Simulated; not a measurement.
Cost and result by functional for the surface energy, mean of two unlike faces, of the (100) (indexed on the two-atom tetragonal cell) surface of TiAl in its 1x1 cell (cut with top plane Al, bottom plane Ti), outermost plane spacing 1.41 Å in the ideal cut, in the program (plane waves, PAW). Single points on the PBE structure, on one kind of machine; costs are rough ratios of the slab run's core time (references not counted) to the cheapest single point. r2SCAN's cost holds its higher cutoff (500 against 420 eV). Differences are taken against r2SCAN for comparison alone: no measured value is at hand, so the table doesn't rank accuracy.

Set-up: 8 atoms, Al4Ti4, 9.9 Å thick at the start (thin: gaps and levels are the slab's own); mesh 13x9x1; 0.1 eV smearing; dipole correction on; all atoms relaxed; start symmetry kept, larger cells not searched; no spin, no spin-orbit, no U. These notes are the PBE run's.

| functional | relative cost | surface energy, mean of two unlike faces, (J/m²) | less r2SCAN (J/m²) |
|---|---|---|---|
| PBEsol | 1 | 2.18 | 0.00 |
| RPBE | 1 | 1.88 | -0.30 |
| LDA | 1 | 2.23 | 0.05 |
| r2SCAN | 2 | 2.18 | 0.00 |
| PBE (the relaxed run's value) | – | 2.00 | -0.17 |

The values span 0.35 J/m², while the single points' costs differ by a factor of roughly 2. Differences are of unrounded values.

The program is an electronic-structure code.
